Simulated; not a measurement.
# Sensitivity of a calculation on Cd2SeS (P3m1, 4 atoms in the cell) to its settings

```
CELL_PARAMETERS angstrom
      4.27358     0.00000     0.00000
     -2.13679     3.70103     0.00000
      0.00000     0.00000     6.96863
ATOMIC_POSITIONS crystal
  Cd 0.00000 0.00000 0.49023
  Cd 0.33333 0.66667 0.00964
  Se 0.33333 0.66667 0.62575
  S  0.00000 0.00000 0.12238
```

Base run A: HSE06, default PAW files made with PBE, self-consistent single point.

Its settings: basis.ecutwfc = 420 eV; kpoints.mp_grid.grid = 5 5 3; hamiltonian.xc = hse06; hamiltonian.pseudopotentials = {kind: paw} (the program's default PAW files); scf.occupations.method = gaussian; scf.occupations.width = 0.05 eV.

The starting cell comes from a database of computed structures (which also holds hypothetical and non-ambient phases and stackings), without a prior relaxation at this level. Its lattice was rescaled by a random factor within 2.5 % of one. The program's pressure includes its estimate of the finite-basis (Pulay) stress.

ΔF is the free energy per atom less that of run A. A dash stands where there is no value to compare (another energy zero or no entropy term, no result, no spin, no clean gap, or a mesh too coarse for one). Total energies depend on the potentials, the functional and any Hubbard or dispersion term, so they are compared only between runs that share all of them.

Runs:
- B: hamiltonian.xc: hse06 → pbesol [PBEsol]
- C: hamiltonian.xc: hse06 → pbe0 [PBE0]
- D: scf.convergence.dr2_threshold: default (1e-07 eV) → 1e-06 eV
- E: scf.exx.singularity: default → none
- F: scf.mixing.algorithm: default (the program chose MSR1) → anderson; scf.mixing.beta: default → 0.3

| run | ΔF (meV/atom) | pressure (GPa) | largest force (eV/Å) | gap on the mesh (eV) |
|---|---|---|---|---|
| A | 0.00 | -0.64 | 0.030 | 1.670 |
| B | – | -2.19 | 0.041 | 0.593 |
| C | – | -0.78 | 0.031 | 2.300 |
| D | 0.00 | -0.64 | 0.030 | 1.670 |
| E | – | -0.64 | 0.030 | 1.670 |
| F | 0.00 | -0.65 | 0.030 | 1.670 |

Run B against A: The pressure goes from -0.64 to -2.19 GPa, the largest force goes from 0.030 to 0.041 eV/Å and the gap on the mesh goes from 1.670 to 0.593 eV.

Run C against A: The pressure goes from -0.64 to -0.78 GPa, the largest force moves little (0.030 to 0.031 eV/Å) and the gap on the mesh goes from 1.670 to 2.300 eV.

Keys are those of the program.
